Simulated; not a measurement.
Consider MoS2 in the 2H-MoS2 type structure (space group P6_3/mmc, No. 194; a = 3.149 Å, c = 12.092 Å; layered, stacked along the Cartesian z axis).

(Cell as relaxed with PBE-D3(BJ).)

Levels (PAW, earlier PAW set): PBE-D3(BJ) (420 eV, scalar-relativistic without spin-orbit coupling); r2SCAN+rVV10 (500 eV, spin-orbit coupling left out).

Each level relaxes its own structure.

```csv
base,PBE-D3(BJ),r2SCAN+rVV10
volume per atom,17.31 Å³,18.08 Å³
lattice parameter a,3.149 Å,3.173 Å
band gap,0.78 eV,1.01 eV
```

Now apply this change: cell and atoms relaxed at a pressure of 9 GPa.

| quantity | PBE-D3(BJ) | r2SCAN+rVV10 |
|---|---|---|
| hole mass (principal values) | 0.37, 0.37, 1.5 mₑ (at Γ) | ___ |
| smallest direct gap | 1.73 eV | ___ |
| lattice parameter a | 3.079 Å | ___ |

Question: Given the PBE-D3(BJ) results, estimate those of r2SCAN+rVV10.

Answer: 
- hole mass (principal values), r2SCAN+rVV10: 0.42, 0.42, 1.2 mₑ (at Γ)
- smallest direct gap, r2SCAN+rVV10: 1.90 eV
- lattice parameter a, r2SCAN+rVV10: 3.107 Å

PBE-D3(BJ)'s smallest direct gap lies 0.17 eV below r2SCAN+rVV10's; PBE-D3(BJ)'s lattice parameter a lies 0.028 Å below r2SCAN+rVV10's (0.9 %). Neither level is exact; r2SCAN+rVV10 is the comparison here, not a measurement.

Load acts through the strain it causes; cell and atoms are relaxed under it. Masses are band curvatures over ±0.01 Å⁻¹ around the edge. Stability against distortions was not tested. No other phases were tried under pressure.
